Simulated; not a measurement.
Coverage and cell size: H on the 1x1 (111) surface of fcc Ag, one adsorbate a cell, in each cell the lowest of the starts that converged. Energies against ½ H2(g), without dispersion, zero-point or thermal terms; small cells hold the layer to their symmetry. A negative adsorption energy means that the adsorbate is more stable on the surface than in its reference.

These are PBE (plane waves to 420 eV, PAW) values and carry that method's errors.

```
area an adsorbate, end state  atoms  E_ads (eV)  height (Å)  Δ work function (eV)                              rough cost
----------------------------  -----  ----------  ----------  --------------------  --------------------------------------
7 Å², bonded to 3 Ag              5        0.26        0.80                     ?          around 40 core-seconds (rough)
15 Å², bonded to 3 Ag             9        0.23        0.88                  0.20           around 7 core-minutes (rough)
30 Å², bonded to 3 Ag            17        0.25        0.90                  0.08  about 16 core-minutes (a rough figure)
```

What belongs in the gaps?


- 7 Å², bonded to 3 Ag, Δ work function (eV): 0.47
